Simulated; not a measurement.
The reference is MoS₂ in the 3R-MoS2 type structure (space group R3m, No. 160; layered, stacked along the Cartesian z axis).

```
CELL_PARAMETERS angstrom
      1.58761     0.91661     6.19494
     -1.58761     0.91661     6.19494
      0.00000    -1.83321     6.19494
ATOMIC_POSITIONS crystal
  Mo 0.00000 0.00000 0.00000
  S  0.75030 0.75030 0.75030
  S  0.58300 0.58300 0.58300
```

Cartesian axes are those of the cell as printed.

Computed with r2SCAN+rVV10, no spin-orbit coupling.

Strains are applied to the cell and any free atomic positions relax; under biaxial strain the out-of-plane vector relaxes too.

One change was made to it. Results:

| quantity | base | after |
|---|---|---|
| band gap | 1.02 eV | 1.13 eV |
| gap character | indirect, T → k = (0.167, -1/2, -0.167) in the run's primitive reciprocal basis | indirect, T → Γ–S₀ (56 % along) |

Problem. Which of these changes matches the shifts?
(A) biaxial strain −1.86 %, plane normal [001], relaxed out of plane
(B) uniaxial strain ε_xx = −5.94 %
(C) isotropic strain −1.37 %

Solution. A, biaxial strain −1.86 %, plane normal [001], relaxed out of plane. For comparison, the band gap in the other runs: isotropic strain −1.37 % gives 0.97 eV; uniaxial strain ε_xx = −5.94 % gives 1.08 eV.

Stability against distortions was not tested. Labels are those of the standard path for the cell's own space group.
